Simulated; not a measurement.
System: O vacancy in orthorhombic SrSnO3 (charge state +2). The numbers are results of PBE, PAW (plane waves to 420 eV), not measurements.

Settings: 80 host sites, the relaxed PBE lattice, one k-point at (0.250, 0.250, 0.250), smearing 0.01 eV, spin-restricted, no image-charge correction. No zero-point or tunnelling terms. The charge state is imposed; whether it is stable for some Fermi level was not computed. Forms of the defect that were not tried may lie lower.

Barriers: single points on a 2×2×2 k-point mesh shifted by half a step at the bands' geometries.

The step: one O atom jumps into the vacancy from a nearby O site; the atom moves 2.78 Å along (-0.07, 0.07, 0.46) of the unit cell; the moving atom starts with neighbours Sn at 2.06, Sn at 2.16; Sr at 2.51 Å and ends with Sn at 2.06, Sn at 2.14; Sr at 2.64 Å.

Task: Give the migration barrier of this step at the level PBE, PAW.

Result: 0.65 eV, the same both ways. At the saddle the moving atom has neighbours Sn at 1.95; Sr at 2.41, Sr at 2.42 Å. The program found a first-order saddle point.
